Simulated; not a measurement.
The parent structure is ZrSiO$_{4}$ (space group I4_1/amd, No. 141).

```yaml
crystal:
  lattice:
    - [-3.30815, 3.30815, 2.98835]
    - [3.30815, -3.30815, 2.98835]
    - [3.30815, 3.30815, -2.98835]
  atoms:
    - { symbol: O, position: [0.13461, 0.31897, 0.81564] }
    - { symbol: O, position: [0.61539, 0.93103, 0.68436] }
    - { symbol: O, position: [0.24667, 0.93103, 0.31564] }
    - { symbol: O, position: [0.50333, 0.31897, 0.18436] }
    - { symbol: O, position: [0.68103, 0.86539, 0.18436] }
    - { symbol: O, position: [0.06897, 0.75333, 0.68436] }
    - { symbol: O, position: [0.06897, 0.38461, 0.31564] }
    - { symbol: O, position: [0.68103, 0.49667, 0.81564] }
    - { symbol: Si, position: [0.50000, 0.50000, 0.00000] }
    - { symbol: Si, position: [0.25000, 0.75000, 0.50000] }
    - { symbol: Zr, position: [0.75000, 0.25000, 0.50000] }
    - { symbol: Zr, position: [0.00000, 0.00000, 0.00000] }
```

Cartesian axes are those of the cell as printed.

Method: PBEsol, PAW, cutoff 420 eV, spin-orbit coupling left out.

It is then changed as follows: uniaxial strain ε_xx = +2.65 %, all other strain components held at zero, atoms relaxed at fixed cell.

Predict the new stress.

The stress (xx, yy, zz, yz, xz, xy; compression positive) is (-9.35, -1.52, -3.59, 0.00, 0.00, 0.00) GPa.

What does the calculation give for the energy relative to the base after the change?

The energy increases by 8.8 meV/atom.

Predict the new largest internal atomic displacement.

The largest internal atomic displacement amounts to 0.017 Å.

Whether these cells are dynamically stable was not tested.
